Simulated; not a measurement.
Tetragonal perovskite PbTiO₃ was calculated with r²SCAN+rVV10 (PAW).

From the output:

```
Relaxation: its limit of steps is 80 (relax.max_steps)
Crystal: 5 atoms, lattice volume = 60.715 Å³
Basis set: ecut = 560 eV, 1817 PW (Γ), exchange–correlation on 90×90×108 points (27 copies of the dense FFT grid, shifted against one another)
Bands: 27, of which v1, the nominal top of the filled ones, is band 22 counted from 1 (21 counted from 0)
Symmetry: 8 space group operations
Space group: P4mm (ITA 99), of the structure as read, at distance tolerance 3.9e-5 Å
k-points: 105 of 800 (time reversal used)
Functional: x = r2scan, c = r2scan + rvv10(b = 11.95, C = 0.0093); τ floored in thin density (d = 2e-4 eV/Å³)
SCF iter   1: F=—  HF=-16131.056652 eV  |F-HF|=—  |Δ(HF+E_count)|=         —  Δρ=1.90e-2  dr2=2.66e-1  dr2_τ=2.38e-1
SCF iter   2: F=—  HF=-16131.116040 eV  |F-HF|=—  |Δ(HF+E_count)|=   5.94e-2  Δρ=8.43e-3  dr2=2.07e-2  dr2_τ=1.11e-2
  ...
SCF 1 converged in 8 iterations: F = -16131.114102 eV  dr2 = 4.68e-8
Crystal: 5 atoms, lattice volume = 60.715 Å³
Basis set: ecut = 560 eV, 1815 PW (Γ), exchange–correlation on 90×90×108 points (27 copies of the dense FFT grid, shifted against one another)
Initial density: handed on by an earlier stage of this run
  ...
Crystal: 5 atoms, lattice volume = 60.715 Å³
Basis set: ecut = 560 eV, 1847 PW (Γ), exchange–correlation on 90×90×108 points (27 copies of the dense FFT grid, shifted against one another)
SCF 5 converged in 7 iterations: F = -16131.150938 eV  dr2 = 1.93e-8
Crystal: 5 atoms, lattice volume = 60.715 Å³
SCF 6 converged in 6 iterations: F = -16131.151542 eV  dr2 = 1.42e-7
Crystal: 5 atoms, lattice volume = 60.715 Å³
SCF 7 converged in 5 iterations: F = -16131.151551 eV  dr2 = 3.86e-9
Crystal: 5 atoms, lattice volume = 60.715 Å³
Basis set: ecut = 560 eV, 1847 PW (Γ), exchange–correlation on 90×90×96 points (27 copies of the dense FFT grid, shifted against one another)
SCF iter   6: F=—  HF=-16131.151596 eV  |F-HF|=—  |Δ(HF+E_count)|=  6.91e-11  Δρ=2.81e-7  dr2=2.94e-11  dr2_τ=9.69e-12
SCF iter   7: F=-16131.151596 eV  HF=-16131.151596 eV  |F-HF|=7.28e-12  |Δ(HF+E_count)|=  4.00e-11  Δρ=4.45e-8  dr2=7.92e-13  dr2_τ=3.38e-13
SCF 8 converged in 7 iterations: F = -16131.151596 eV  dr2 = 7.92e-13
SCF converged after 7 iterations
Free energy (F): -16131.151596 eV
Internal energy: -16131.151596 eV  (E = F + TS)
E sigma→0 (E₀):  -16131.151596 eV
Fermi energy:    11.799256 eV
--- Forces (eV/Å), atoms counted from 1 ---
  atom   1  Ti     0.00000000    -0.00000000     0.00106817
  atom   2  Pb     0.00000000    -0.00000000    -0.00048747
  atom   3  O     -0.00000000    -0.00000000     0.00159680
  atom   4  O      0.00000000     0.00000000    -0.00039698
  atom   5  O     -0.00000000     0.00000000    -0.00039698
--- Stress (GPa, compression-positive) ---
        3.553186      -0.000000      -0.000000
       -0.000000       3.553186      -0.000000
       -0.000000      -0.000000       3.531915
  P = ⅓ Tr σ = 3.5461 GPa (35.461 kbar)
```

### Question
Write an input file that could have produced this run (the log leaves some choices open).

### Answer
This is not unique; one that fits is 
Input:
```yaml
crystal:
  lattice:
    - [3.8226592197, 0.0, 0.0]
    - [0.0, 3.8226592197, 0.0]
    - [0.0, 0.0, 4.1549156729]
  atoms:
    - { symbol: Ti, position: [0.5, 0.5, 0.5321897699] }
    - { symbol: Pb, position: [0.0, 0.0, -0.0065233101] }
    - { symbol: O, position: [0.5, 0.5, 0.1133283586] }
    - { symbol: O, position: [0.0, 0.5, 0.6175025908] }
    - { symbol: O, position: [0.5, 0.0, 0.6175025908] }
basis:
  ecutwfc: 560
  ecutrho_ratio: 4
  xc_grid: 3
kpoints:
  mp_grid: { grid: [10, 10, 8] }
hamiltonian:
  xc: r2scan
  dispersion: rvv10
  pseudopotentials: { kind: paw }
scf:
  occupations: { method: fermi_dirac, width: 0.01 }
output:
  forces: true
  stress: true
  eigenvalues: true
relax:
  f_tol: 0.004
  escape_saddle: false
  max_steps: 80
  cell: { stress_tol: 0.02, fix: [volume] }
```

The cell is one volume of an energy–volume scan, off the minimum.

The PAW data were made under PBE.
